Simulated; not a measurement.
## Step by step: surface energy of the Sb(1 0 -1 -2) slab, the mean of its two faces

We look at the surface energy of the Sb(1 0 -1 -2) slab, the mean of its two faces. Reaction: 12 Sb (R-3m) → cell A.

A: a slab of Sb (R-3m) cut along (1 0 -1 -2), 12 atoms, rectangular cell of 4.32 × 4.45 Å (19.2 Å²), symmetry Pmna within 0.02 Å, 15.2 Å thick under 17 Å of vacuum, in-plane vectors held at the crystal's; planes from bottom to top: Sb2 × 6; all atoms within 0.5 Å of the crystal's sites, in a cell too small to show a reconstruction; spin state with PBE: run without spin.

Setting: static, neutral cells (PAW) whose structures rest at the PBE+D3(BJ) level. The program runs with its PAW set soft_1. Other levels take these structures. The lattices are those relaxed with PBE+D3(BJ), so at other levels the solids can be strained, which adds to the spread. Space groups of crystals are read within 0.01 Å. The runs are scalar-relativistic, without spin-orbit coupling.

Total energies of the cells in eV, at zero smearing width. They compare only within one column; the weights balance every element.

| cell | atoms | weight | PBE+D3(BJ) | PBEsol |
|---|---|---|---|---|
| A: Sb(1 0 -1 -2) slab | 12 | +1 | -77819.30690 | -76897.25235 |
| Sb (R-3m) | 2 | −6 | -12970.08360 | -12816.33444 |

PBE+D3(BJ): (-77819.30690) − 6 × (-12970.08360) = 1.1947 eV; dividing by 2 × 19.235 Å² and converting at 16.022 J/m² per eV/Å² gives 0.50 J/m².

PBEsol: (-76897.25235) − 6 × (-12816.33444) = 0.7543 eV; dividing by 2 × 19.235 Å² and converting at 16.022 J/m² per eV/Å² gives 0.31 J/m².
